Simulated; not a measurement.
The reference is BN in the zinc blende structure (space group F-43m, No. 216).

```xyz
2
Lattice="0.0000 1.8028 1.8028 1.8028 0.0000 1.8028 1.8028 1.8028 0.0000" Properties=species:S:1:pos:R:3 pbc="T T T"
N      2.7043     2.7043     2.7043
B      0.0000     0.0000     0.0000
```

Cartesian axes are those of the cell as printed.

All numbers come from PBEsol/PAW, no spin-orbit coupling.

Free-standing slabs (2 atom(s) a layer) normal to [110] with 15 Å of vacuum; in-plane cell held at bulk.

A slab of 7 layers was cut from it and its atoms were relaxed. Results, against the bulk:

The gap character is indirect, Γ → X; the band gap decreases by 2.08 eV, from 4.30 eV to 2.22 eV; the excess energy per area of both faces (slab less bulk energy over the cell's area: twice a surface energy) amounts to 6.31 J/m²; the shortest interatomic distance falls by 0.1076 Å to 1.454 Å.

For comparison, the gap character in slabs of other thicknesses: 5 layers gives indirect, U → X; 2 layers gives indirect, k = (0.077, 0.222, 0) in the run's primitive reciprocal basis → Γ–X (88 % along); 3 layers gives indirect, Z → X; 4 layers gives indirect, Γ → k = (0.462, 0, 0) in the run's primitive reciprocal basis.

Slab and bulk use different k-meshes, which limits the precision of the excess energy. Whether these cells are dynamically stable was not tested. Labels are those of the standard path for the cell's own space group.
